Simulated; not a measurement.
Take GaN in the zinc blende structure (space group F-43m, No. 216) as the base.

```
CELL_PARAMETERS angstrom
      0.00000     2.27440     2.27440
      2.27440     0.00000     2.27440
      2.27440     2.27440     0.00000
ATOMIC_POSITIONS crystal
  N  0.75000 0.75000 0.75000
  Ga 0.00000 0.00000 0.00000
```

Cartesian axes are those of the cell as printed.

The values are results of PBE (PAW, no spin-orbit coupling), earlier PAW set, not measurements.

Now apply this change: uniaxial strain ε_xx = +1.91 %, all other strain components held at zero, atoms relaxed at fixed cell.

**Question.** Predict the stress tensor and what it implies for the stiffness.

**Answer.** Stress of the strained cell less that of the base (GPa, compression positive):
```
  -4.76    0.00    0.00
   0.00   -2.32    0.00
   0.00    0.00   -2.32
```

Then −Δσ_ii/ε with ε = 0.0191 gives secant stiffness values (nonlinear terms included at this strain): C11 ≈ 249 GPa, C12 ≈ 122 GPa and C13 ≈ 122 GPa.

No phonon test of stability was made. This is not the structure that GaN has at room temperature and ambient pressure.
